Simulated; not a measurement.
Base system: ZnS in the zinc blende structure (space group F-43m, No. 216; a = 5.357 Å). Axes: x, y, z lie along the cube axes.

All numbers come from PBEsol (plane waves to 420 eV, PAW, no spin-orbit coupling).

For the base:

The pressure comes out as -0.01 GPa and the valence-band top at Γ comes out as 0.00, 0.00, 0.00 eV.

Now apply this change: biaxial strain −0.83 %, plane normal [001], relaxed out of plane (Cartesian); in-plane vectors clamped, the third vector and the atoms free.

How does this affect the out-of-plane strain, energy relative to the base, pressure and valence-band top at Γ?

The out-of-plane strain is +0.99 %; the energy goes up by 0.8 meV/atom; the pressure (mean of the normal stresses, compression positive) goes up by 0.54 GPa, from -0.01 GPa to 0.53 GPa; the valence-band top at Γ (three highest levels, from the VBM) changes from 0.00, 0.00, 0.00 eV to 0.00, 0.00, -0.07 eV.

The levels and masses belong to the bands next to the band gap. No phonon test of stability was made.

The program is an electronic-structure code.
